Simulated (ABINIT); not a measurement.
σxx against uniaxial strain in zinc-blende GaP (space group 216): C11 (ABINIT, LDA)

```yaml
crystal:
  lattice:
    - [0.00000, 2.69383, 2.69383]
    - [2.65342, 0.00000, 2.69383]
    - [2.65342, 2.69383, 0.00000]
  atoms:
    - { symbol: Ga, position: [0.00000, 0.00000, 0.00000] }
    - { symbol: P, position: [0.75000, 0.75000, 0.75000] }
```

Method: LDA (PW92), norm-conserving pseudopotentials (PseudoDojo nc-sr-04 LDA standard) (plane waves; ABINIT 10.0.3). Settings: pseudos = [Ga.upf, P.upf]; ecut = 52 Ha; occopt = 3; tsmear = 0.00036749 Ha; ngkpt = 12 12 12; nshiftk = 1; shiftk = 0 0 0; potentials = PseudoDojo nc-sr-04 LDA standard; nband = 14; kptopt = 1; nstep = 50; tolvrs = 1e-11. The cell above is the first row's. The rows stretch one cube axis (x) by the strain ε and hold the other two. Stress is positive in tension. In all rows fractional positions and the k mesh are held.

```csv
ε (%),σxx (GPa)
-1.5,?
-1.0,-1.43
-0.5,-0.71
0.0,0.01
0.5,0.71
1.0,1.41
1.5,2.11
2.0,2.79
```

Q: Using a parabola, estimate the missing σxx at ε = -1.5 from the other rows, showing the fit.

A: Least squares gives σxx = 0.006 + 1.4214·ε - 0.0143·ε². Residuals (row less fit): 0.000, -0.002, 0.004, -0.003, -0.003, 0.004, -0.002; standard error 0.004 (degrees of freedom: 4). The slope at ε = 0, 1.4214 GPa per cent, gives C11 ≈ 100 × 1.4214 = 142 GPa, for the static lattice. At the withheld row, σxx = 0.006 + 1.4214 × (-1.5) - 0.0143 × (-1.5)² = -2.158 GPa. The calculation gives -2.17 GPa, 0.012 GPa below the prediction (0.2 % of the range of σxx in the table). The row lies outside the fitted rows, so this is an extrapolation. From the scatter of the fitted rows alone, a prediction at this place has a standard error of 0.007 GPa, so the miss is 1.7 times that.

Carrying the step between the two nearest rows on in a straight line would have given -2.15, off by 0.02; series whose last step already gives the withheld value aren't shown. The reference cell has the volume at which an earlier scan in this program and functional put its minimum by a fit. The runs keep the symmetry of the cell, so they don't test it for distortions. The unstrained cell stands at a pressure of -0.01 GPa, and the constants belong to that pressure. By symmetry this strain leaves no force on the atoms; the largest in the rows is 0.000 eV/Å. Cutoffs and mesh are single choices, not tested for convergence of this quantity. Series with a scatter that would blur these digits, or in which a gap closes, are not shown. Strain series were run only where this level's volume lies within 10 % of a first guess from the measured size.
